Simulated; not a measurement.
Effect of holes 5.0×10^21 cm⁻³ on KTaO3

Base system: KTaO$_{3}$ in the cubic perovskite structure (space group Pm-3m, No. 221; a = 3.9901 Å).

It is then changed as follows: 0.318 holes added to each cell, a density of 5.0×10^21 cm⁻³, with a uniform compensating background at fixed cell and a 300 K Fermi–Dirac width.

Level of theory: r2SCAN (PAW; 500 eV plane waves; no SOC). Settings: 12×12×12 k-points, 0.0259 eV Fermi–Dirac smearing.

The gap between the host's bands increases by 0.18 eV (2.63 eV → 2.81 eV) and the gap character remains indirect, R → Γ. The Fermi level relative to the doped band's edge (positive inside the band; to 0.05 eV) is +0.15 eV.

Final structure:

```xyz
5
Lattice="3.9901 0.0000 0.0000 0.0000 3.9901 0.0000 0.0000 0.0000 3.9901" Properties=species:S:1:pos:R:3 pbc="T T T"
K      0.0000     0.0000     0.0000
Ta     1.9951     1.9951     1.9951
O      0.0000     1.9951     1.9951
O      1.9951     1.9951     0.0000
O      1.9951     0.0000     1.9951
```
Cell charge +0.317635.

Carriers are added with a uniform compensating background; total energy and stress of such cells depend on the potential's zero and are not compared; many-body gap narrowing is missing at this level. With Ta present, leaving out spin-orbit coupling can change the band edges. Whether these cells are dynamically stable was not tested.
